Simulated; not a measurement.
**Effect of biaxial strain −2.55 %, plane normal [001], relaxed out of plane on VO2**

Base system: VO2 in the rutile structure (space group P4_2/mnm, No. 136; a = 4.540 Å, c = 2.830 Å; ferromagnetic). Axes: x, y, z lie along a, b, c of the conventional cell.

One thing is altered: compressive biaxial strain of 2.55 % in the plane normal to [001], as in epitaxy on a mismatched substrate; the out-of-plane cell vector and the atoms relax.

All numbers come from r2SCAN/PAW, without spin-orbit coupling. k-mesh 10×10×16 (Γ-centred); smearing 0.05 eV (Fermi–Dirac).

```tsv
quantity	base	changed	shift
volume per atom	9.72 Å³	9.41 Å³	-0.318 Å³
space group	P4_2/mnm (No. 136)	P4_2/mnm (No. 136)	–
pressure (mean of the normal stresses, compression positive)	0.0 GPa	8.5 GPa	+8.5 GPa
band gap	zero	zero	–
magnetic state	ferromagnetic	ferromagnetic	–
largest site moment	0.89 μB	0.87 μB	-0.02 μB
out-of-plane strain (rough)	–	+1.86 %	–
mean in-plane stress (compression positive) (rough)	–	+12.7 GPa	–
```

Final structure (turned so that z lies along the plane normal):

```xyz
6
Lattice="4.4245 0.0000 0.0000 0.0000 4.4245 0.0000 0.0000 0.0000 2.8828" Properties=species:S:1:pos:R:3 pbc="T T T"
V      0.0000     0.0000     0.0000
V      2.2123     2.2123     1.4414
O      1.3287     1.3287     0.0000
O      3.5410     0.8835     1.4414
O      0.8835     3.5410     1.4414
O      3.0958     3.0958     0.0000
```

Other magnetic orders, which the real material may have, were not ruled out. Without a gap, meshes like the base's 10×10×16 leave anisotropic stresses uncertain by several tenths of a GPa, and small strain energies with them. Stability against distortions was not tested. No Hubbard U is applied, and correlation can decide whether such a compound is a metal.
